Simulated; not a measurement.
Take Pb in the fcc (Cu type) structure (space group Fm-3m, No. 225; a = 4.934 Å; relaxed with 0.1 eV smearing) as the base. Axes: x, y, z lie along the cube axes.

The values are results of PBEsol (PAW; 420 eV plane waves; without spin-orbit coupling), not measurements.

Now apply this change: the cell is compressed by 2.50 % along z with no lateral relaxation, atoms relaxed at fixed cell.

Predict the stress tensor and what it implies for the stiffness.

Stress of the strained cell less that of the base (GPa, compression positive):
```
    1.2     0.0     0.0
    0.0     1.2     0.0
    0.0     0.0     1.5
```

Then −Δσ_ii/ε with ε = -0.0250 gives secant stiffness values (nonlinear terms included at this strain): C33 ≈ 61 GPa, C13 ≈ 46 GPa and C23 ≈ 46 GPa.

Stability against distortions was not tested.
